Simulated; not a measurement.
Band offsets of CdTe less MgTe at a (001) junction, both in the zinc blende type (MgTe held in this type, which need not be the stable form) on the lattice of MgTe strained by -2 %, plain interfaces, from a 6/6 superlattice relaxed at PBE. Every level ran on that geometry; hybrids on coarser meshes.

Levels used, each named beside its values: PBE (plane waves to 420 eV, PAW); HSE06 (plane waves to 420 eV, PAW); HSE06 with spin-orbit coupling (plane waves to 420 eV, PAW). Geometries and values that name no level are of the first. Values not marked SOC have no spin–orbit coupling. Its k-point mesh 5×5×1, Fermi–Dirac width 0.01 eV. HSE06 ran on meshes of its own (5×5×3, 4×4×1, 4×4×3); its edges and gaps are taken over the mesh and over extra points off it, mostly where PBE has its edges.

```tsv
level	valence offset (eV)	conduction offset (eV)	alignment
PBE	+0.65	-1.14	type I
HSE06 edges, PBE line-up	(withheld)	(withheld)	(withheld)
HSE06	(withheld)	(withheld)	–
HSE06+SOC	(withheld)	(withheld)	(withheld)
```

**Question.** What belongs in the gaps?

**Answer.** 
- HSE06 edges, PBE line-up, valence offset (eV): +0.70
- HSE06 edges, PBE line-up, conduction offset (eV): -1.09
- HSE06 edges, PBE line-up, alignment: type I
- HSE06, valence offset (eV): +0.69
- HSE06, conduction offset (eV): -1.11
- HSE06+SOC, valence offset (eV): +0.71
- HSE06+SOC, conduction offset (eV): -1.09
- HSE06+SOC, alignment: type I

Against the last row, PBE's valence offset differs by -0.06 eV and its conduction offset by -0.05 eV (PBE less that row).
